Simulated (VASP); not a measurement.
**CaO: energy against strain**

CaO (rock salt, Fm-3m, 13.618 Å³/atom and stress up to 0.09 GPa in the relaxed cell, cube axes along x, y and z) under an equal strain ε along x and y, with z held. PBEsol in VASP (plane waves, PAW), 600 eV, 12×12×12 Γ-centred mesh, Gaussian smearing 0.05 eV; ions are relaxed, or left where forces stay under 0.02 eV/Å, within the symmetry of each cell.

Here s stands for strain and y for E less E0.

```csv
strain (%),E less E0 (meV/atom)
-3.00,?
-1.50,6.24
-1.00,2.81
-0.50,0.75
0.00,0.00
0.50,0.47
1.00,2.09
1.50,4.80
```

**Question.** Using a parabola, estimate the missing y at s = -3.00 from the other rows, showing the fit.

**Answer.** Least squares gives y = -0.003 - 0.4314·s + 2.4543·s². Residuals (row less fit): 0.074, -0.073, -0.076, 0.003, 0.075, 0.070, -0.072; standard error 0.090 (degrees of freedom: 4). Twice the quadratic coefficient over the volume, 2 × 2.4543 meV × 10⁴ × 0.1602 / 13.618 Å³, is the elastic constants 2(C11 + C12) = 577 ± 9 GPa (± standard error of the fit, which holds the terms cut off). At the withheld row, y = -0.003 - 0.4314 × (-3.0) + 2.4543 × (-3.0)² = 23.380 meV/atom. The calculation gives 25.62 meV/atom, 2.240 meV/atom above the prediction (8.7 % of the range of y in the table). The row lies outside the fitted rows, so this is an extrapolation. From the scatter of the fitted rows alone, a prediction at this place has a standard error of 0.344 meV/atom, so the miss is 6.5 times that.

A polynomial of degree 3 through the 12 other runs of the series gives 25.54 there, so most of the miss is curvature that the fit leaves out. Rows are the converged runs of the series near zero and its far end; series whose fitted rows scatter by over a few per cent of the range, as at a crossing or softening among them, aren't shown in this form, nor equations of state whose B0' disagrees with the runs' pressures. Most that stay on the fit to the last digits aren't either.
